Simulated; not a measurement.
This concerns the formation energy of the neutral P_Si in Si (diamond, Fd-3m). Reaction: P (black phosphorus) + 215 Si (diamond) → cell A.

Cell A: a supercell of 216 sites of Si (diamond, Fd-3m) with P on a Si site (4 Si at 2.34 Å); an odd number of electrons; spin state with PBE: no moments, k-point mesh 1×1×1.
```xyz
216
Lattice="16.2643 0.0000 0.0000 0.0000 16.2643 0.0000 0.0000 0.0000 16.2643" Properties=species:S:1:pos:R:3 pbc="T T T"
Si     1.3570     1.3570     1.3570
Si     0.0009     0.0009     0.0009
Si     4.0689     4.0689     1.3567
Si     2.7125     2.7125     0.0008
Si     4.0689     1.3567     4.0689
Si     2.7125     0.0008     2.7125
Si     1.3567     4.0689     4.0689
Si     0.0008     2.7125     2.7125
Si     1.3638     1.3638     6.7775
Si     0.0041     0.0041     5.4240
Si     4.0749     4.0749     6.7945
Si     2.7238     2.7238     5.4182
Si     4.0631     1.3528     9.4905
Si     2.7117    -0.0010     8.1314
Si     1.3528     4.0631     9.4905
Si    -0.0010     2.7117     8.1314
Si     1.3543     1.3543    12.1993
Si    -0.0005    -0.0005    10.8417
Si     4.0631     4.0631    12.2008
Si     2.7099     2.7099    10.8437
Si     4.0678     1.3562    14.9095
Si     2.7119    -0.0005    13.5541
Si     1.3562     4.0678    14.9095
Si    -0.0005     2.7119    13.5541
Si     1.3638     6.7775     1.3638
Si     0.0041     5.4240     0.0041
Si     4.0631     9.4905     1.3528
Si     2.7117     8.1314    -0.0010
Si     4.0749     6.7945     4.0749
Si     2.7238     5.4182     2.7238
Si     1.3528     9.4905     4.0631
Si    -0.0010     8.1314     2.7117
Si     1.3509     6.7768     6.7768
Si    -0.0031     5.4214     5.4214
Si     4.0749     9.4787     6.7591
Si     2.7031     8.1342     5.4194
Si     4.0749     6.7591     9.4787
Si     2.7031     5.4194     8.1342
Si     1.3567     9.4847     9.4847
Si    -0.0031     8.1322     8.1322
Si     1.3638     6.7761    12.1898
Si    -0.0010     5.4222    10.8419
Si     4.0689     9.4847    12.1969
Si     2.7238     8.1354    10.8298
Si     4.0667     6.7768    14.9090
Si     2.7117     5.4222    13.5546
Si     1.3562     9.4858    14.9084
Si     0.0041     8.1296    13.5496
Si     1.3543    12.1993     1.3543
Si    -0.0005    10.8417    -0.0005
Si     4.0678    14.9095     1.3562
Si     2.7119    13.5541    -0.0005
Si     4.0631    12.2008     4.0631
Si     2.7099    10.8437     2.7099
Si     1.3562    14.9095     4.0678
Si    -0.0005    13.5541     2.7119
Si     1.3638    12.1898     6.7761
Si    -0.0010    10.8419     5.4222
Si     4.0667    14.9090     6.7768
Si     2.7117    13.5546     5.4222
Si     4.0689    12.1969     9.4847
Si     2.7238    10.8298     8.1354
Si     1.3562    14.9084     9.4858
Si     0.0041    13.5496     8.1296
Si     1.3570    12.1966    12.1966
Si     0.0008    10.8411    10.8411
Si     4.0678    14.9084    12.1974
Si     2.7125    13.5528    10.8411
Si     4.0678    12.1974    14.9084
Si     2.7125    10.8411    13.5528
Si     1.3557    14.9090    14.9090
Si     0.0009    13.5527    13.5527
Si     6.7775     1.3638     1.3638
Si     5.4240     0.0041     0.0041
Si     9.4905     4.0631     1.3528
Si     8.1314     2.7117    -0.0010
Si     9.4905     1.3528     4.0631
Si     8.1314    -0.0010     2.7117
Si     6.7945     4.0749     4.0749
Si     5.4182     2.7238     2.7238
Si     6.7768     1.3509     6.7768
Si     5.4214    -0.0031     5.4214
Si     9.4787     4.0749     6.7591
Si     8.1342     2.7031     5.4194
Si     9.4847     1.3567     9.4847
Si     8.1322    -0.0031     8.1322
Si     6.7591     4.0749     9.4787
Si     5.4194     2.7031     8.1342
Si     6.7761     1.3638    12.1898
Si     5.4222    -0.0010    10.8419
Si     9.4847     4.0689    12.1969
Si     8.1354     2.7238    10.8298
Si     9.4858     1.3562    14.9084
Si     8.1296     0.0041    13.5496
Si     6.7768     4.0667    14.9090
Si     5.4222     2.7117    13.5546
Si     6.7768     6.7768     1.3509
Si     5.4214     5.4214    -0.0031
Si     9.4847     9.4847     1.3567
Si     8.1322     8.1322    -0.0031
Si     9.4787     6.7591     4.0749
Si     8.1342     5.4194     2.7031
Si     6.7591     9.4787     4.0749
Si     5.4194     8.1342     2.7031
P      6.7768     6.7768     6.7768
Si     5.4246     5.4246     5.4246
Si     9.4787     9.4787     6.7945
Si     8.1290     8.1290     5.4246
Si     9.4787     6.7945     9.4787
Si     8.1290     5.4246     8.1290
Si     6.7945     9.4787     9.4787
Si     5.4246     8.1290     8.1290
Si     6.7768     6.7768    12.2027
Si     5.4194     5.4194    10.8505
Si     9.4905     9.4905    12.2008
Si     8.1342     8.1342    10.8505
Si     9.4869     6.7768    14.9090
Si     8.1322     5.4214    13.5567
Si     6.7768     9.4869    14.9090
Si     5.4214     8.1322    13.5567
Si     6.7761    12.1898     1.3638
Si     5.4222    10.8419    -0.0010
Si     9.4858    14.9084     1.3562
Si     8.1296    13.5496     0.0041
Si     9.4847    12.1969     4.0689
Si     8.1354    10.8298     2.7238
Si     6.7768    14.9090     4.0667
Si     5.4222    13.5546     2.7117
Si     6.7768    12.2027     6.7768
Si     5.4194    10.8505     5.4194
Si     9.4869    14.9090     6.7768
Si     8.1322    13.5567     5.4214
Si     9.4905    12.2008     9.4905
Si     8.1342    10.8505     8.1342
Si     6.7768    14.9090     9.4869
Si     5.4214    13.5567     8.1322
Si     6.7775    12.1898    12.1898
Si     5.4182    10.8298    10.8298
Si     9.4858    14.9095    12.1974
Si     8.1314    13.5546    10.8419
Si     9.4858    12.1974    14.9095
Si     8.1314    10.8419    13.5546
Si     6.7768    14.9090    14.9090
Si     5.4240    13.5496    13.5496
Si    12.1993     1.3543     1.3543
Si    10.8417    -0.0005    -0.0005
Si    14.9095     4.0678     1.3562
Si    13.5541     2.7119    -0.0005
Si    14.9095     1.3562     4.0678
Si    13.5541    -0.0005     2.7119
Si    12.2008     4.0631     4.0631
Si    10.8437     2.7099     2.7099
Si    12.1898     1.3638     6.7761
Si    10.8419    -0.0010     5.4222
Si    14.9090     4.0667     6.7768
Si    13.5546     2.7117     5.4222
Si    14.9084     1.3562     9.4858
Si    13.5496     0.0041     8.1296
Si    12.1969     4.0689     9.4847
Si    10.8298     2.7238     8.1354
Si    12.1966     1.3570    12.1966
Si    10.8411     0.0008    10.8411
Si    14.9084     4.0678    12.1974
Si    13.5528     2.7125    10.8411
Si    14.9090     1.3557    14.9090
Si    13.5527     0.0009    13.5527
Si    12.1974     4.0678    14.9084
Si    10.8411     2.7125    13.5528
Si    12.1898     6.7761     1.3638
Si    10.8419     5.4222    -0.0010
Si    14.9084     9.4858     1.3562
Si    13.5496     8.1296     0.0041
Si    14.9090     6.7768     4.0667
Si    13.5546     5.4222     2.7117
Si    12.1969     9.4847     4.0689
Si    10.8298     8.1354     2.7238
Si    12.2027     6.7768     6.7768
Si    10.8505     5.4194     5.4194
Si    14.9090     9.4869     6.7768
Si    13.5567     8.1322     5.4214
Si    14.9090     6.7768     9.4869
Si    13.5567     5.4214     8.1322
Si    12.2008     9.4905     9.4905
Si    10.8505     8.1342     8.1342
Si    12.1898     6.7775    12.1898
Si    10.8298     5.4182    10.8298
Si    14.9095     9.4858    12.1974
Si    13.5546     8.1314    10.8419
Si    14.9090     6.7768    14.9090
Si    13.5496     5.4240    13.5496
Si    12.1974     9.4858    14.9095
Si    10.8419     8.1314    13.5546
Si    12.1966    12.1966     1.3570
Si    10.8411    10.8411     0.0008
Si    14.9090    14.9090     1.3557
Si    13.5527    13.5527     0.0009
Si    14.9084    12.1974     4.0678
Si    13.5528    10.8411     2.7125
Si    12.1974    14.9084     4.0678
Si    10.8411    13.5528     2.7125
Si    12.1898    12.1898     6.7775
Si    10.8298    10.8298     5.4182
Si    14.9090    14.9090     6.7768
Si    13.5496    13.5496     5.4240
Si    14.9095    12.1974     9.4858
Si    13.5546    10.8419     8.1314
Si    12.1974    14.9095     9.4858
Si    10.8419    13.5546     8.1314
Si    12.1993    12.1993    12.1993
Si    10.8437    10.8437    10.8437
Si    14.9090    14.9090    12.1979
Si    13.5541    13.5541    10.8417
Si    14.9090    12.1979    14.9090
Si    13.5541    10.8417    13.5541
Si    12.1979    14.9090    14.9090
Si    10.8417    13.5541    13.5541
```

Reference: P (black phosphorus, Cmce), 4 atoms in the cell, k-point mesh 10×8×10 on the run's own vectors. Conventional cell: a = 3.323 Å, b = 10.194 Å, c = 4.161 Å, α = β = γ = 90.00°.

Reference: Si (diamond, Fd-3m), 216 atoms in the cell, the relaxed perfect crystal repeated, atoms not moved again, k-point mesh 1×1×1 on the run's own vectors.

Computed with an electronic-structure code (plane waves, PAW), the program's default PAW set, cutoff 420 eV, 500 eV for r2SCAN. The structures are at rest with PBE+D3(BJ), within the held lattices; other levels are single points on them. Neutral cells; Fermi-Dirac smearing of at most 0.05 eV in the solids, energies taken to zero width. The lattices are those relaxed with PBE+D3(BJ), so at other levels the solids can be strained, which adds to the spread. Larger cells are relaxed from a start prepared with the learned potential CHGNet till forces fall under 0.03 eV/Å, which some starts already meet. A dispersion term (D3(BJ), or D4 for r2SCAN) was computed beside these levels and is taken off wherever the name lacks it. The PAW files were made for PBE and serve at the other functionals too. Space groups of crystals are read within 0.01 Å. Nuclei at rest; no vibrational terms. The structures are the rest points that the relaxations reached, not proven lowest. Values are for these cell sizes. Mesh and cell size may move defect energies by 0.1 eV or more.

### Question
Predict the value from r2SCAN+D4.

### Answer
0.21 eV, for P (black phosphorus) + 215 Si (diamond) → cell A.

### Question
List the value at the remaining levels and say how far they part.

### Answer
```json
[
 {"Method": "PBE+D3(BJ)", "value (eV)": "0.17", "less r2SCAN+D4": "-0.04"},
 {"Method": "r2SCAN", "value (eV)": "0.19", "less r2SCAN+D4": "-0.02"}
]
```

The levels shown span only 0.04 eV, too little to tell them apart.

The program is a code for electronic structure.
